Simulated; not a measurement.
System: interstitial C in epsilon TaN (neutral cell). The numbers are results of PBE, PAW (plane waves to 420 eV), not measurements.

Settings: 72 host sites, the relaxed PBE lattice, a 2×2×2 k-point mesh shifted by half a step along c, smearing 0.10 eV, spin-restricted, no image-charge correction. Static, classical nuclei. Spin-orbit coupling is left out. Sites that were not tried may lie lower.

Barriers: single points on a 3×3×3 k-point mesh shifted by half a step along c at the bands' geometries (they differ from the bands' own by up to 0.26 eV, and are uncertain by about as much).

Relaxed starting cell (atoms counted from 1):

```
CELL_PARAMETERS angstrom
     10.45455     0.00000     0.00000
     -5.22727     9.05390     0.00000
      0.00000     0.00000     8.76422
ATOMIC_POSITIONS crystal
  Ta 0.99947 0.99701 0.99926
  Ta 0.99947 0.99701 0.33534
  Ta 0.99947 0.99846 0.66731
  Ta 0.99948 0.50087 0.99228
  Ta 0.99948 0.50088 0.34235
  Ta 0.99948 0.50018 0.66730
  Ta 0.49975 0.99973 0.00037
  Ta 0.49976 0.99973 0.33424
  Ta 0.49949 0.00018 0.66731
  Ta 0.49918 0.49945 0.00037
  Ta 0.49918 0.49945 0.33425
  Ta 0.49944 0.50017 0.66731
  Ta 0.33253 0.16598 0.16731
  Ta 0.33231 0.16610 0.50109
  Ta 0.33232 0.16610 0.83353
  Ta 0.33525 0.66658 0.16731
  Ta 0.33526 0.66827 0.50190
  Ta 0.33526 0.66827 0.83272
  Ta 0.83079 0.16487 0.16731
  Ta 0.83240 0.16621 0.50148
  Ta 0.83240 0.16620 0.83314
  Ta 0.83293 0.66552 0.16731
  Ta 0.83257 0.66649 0.50067
  Ta 0.83257 0.66648 0.83394
  Ta 0.16816 0.33353 0.16730
  Ta 0.16656 0.33327 0.50148
  Ta 0.16656 0.33328 0.83313
  Ta 0.16601 0.83205 0.16731
  Ta 0.16636 0.83337 0.50068
  Ta 0.16636 0.83337 0.83394
  Ta 0.66370 0.33081 0.16731
  Ta 0.66369 0.33250 0.50190
  Ta 0.66369 0.33250 0.83272
  Ta 0.66641 0.83294 0.16731
  Ta 0.66663 0.83328 0.50108
  Ta 0.66663 0.83327 0.83353
  N  0.19647 0.99941 0.00068
  N  0.19647 0.99941 0.33394
  N  0.19549 0.99937 0.66731
  N  0.20432 0.50567 0.99323
  N  0.20431 0.50567 0.34138
  N  0.19749 0.50093 0.66730
  N  0.69516 0.99822 0.99839
  N  0.69516 0.99822 0.33623
  N  0.69552 0.99973 0.66731
  N  0.69477 0.49934 0.00054
  N  0.69477 0.49934 0.33407
  N  0.69516 0.50060 0.66731
  N  0.30379 0.30252 0.99838
  N  0.30379 0.30252 0.33623
  N  0.30344 0.30367 0.66731
  N  0.30415 0.80401 0.00055
  N  0.30415 0.80402 0.33407
  N  0.30377 0.80489 0.66731
  N  0.79466 0.30087 0.99324
  N  0.79466 0.30087 0.34138
  N  0.80147 0.30294 0.66731
  N  0.80247 0.80242 0.00068
  N  0.80248 0.80243 0.33393
  N  0.80345 0.80336 0.66731
  N  0.99948 0.18912 0.99252
  N  0.99948 0.18912 0.34210
  N  0.99947 0.19522 0.66730
  N  0.99946 0.69804 0.99945
  N  0.99947 0.69806 0.33517
  N  0.99946 0.69640 0.66731
  N  0.49753 0.19469 0.00020
  N  0.49753 0.19469 0.33443
  N  0.49783 0.19525 0.66731
  N  0.50142 0.69664 0.00019
  N  0.50142 0.69665 0.33443
  N  0.50112 0.69691 0.66731
  C  0.99948 0.37661 0.16732
```

End state 1 differs by these moves (Å; atoms that move under 0.08 Å are left out):

```csv
atom,element,Δx,Δy,Δz
40,N,0.00,-0.11,0.00
41,N,0.00,-0.11,0.00
52,N,0.03,0.05,-0.07
53,N,0.03,0.05,0.07
55,N,0.07,0.00,0.05
56,N,0.06,0.00,-0.05
61,N,-0.03,0.05,0.07
62,N,-0.03,0.05,-0.07
64,N,-0.07,0.00,-0.05
65,N,-0.06,0.00,0.05
73,C,0.00,2.23,0.00
```

What forward and backward barriers to end state 1 does PBE, PAW give?

forward 1.99 eV, backward 1.99 eV; at the saddle point atom 73 has neighbours 2 N at 2.10; 2 Ta at 1.95, 2 Ta at 2.19 Å. The saddle point's order was not checked, and it lies on a symmetry element of the cell, where a band can be held.
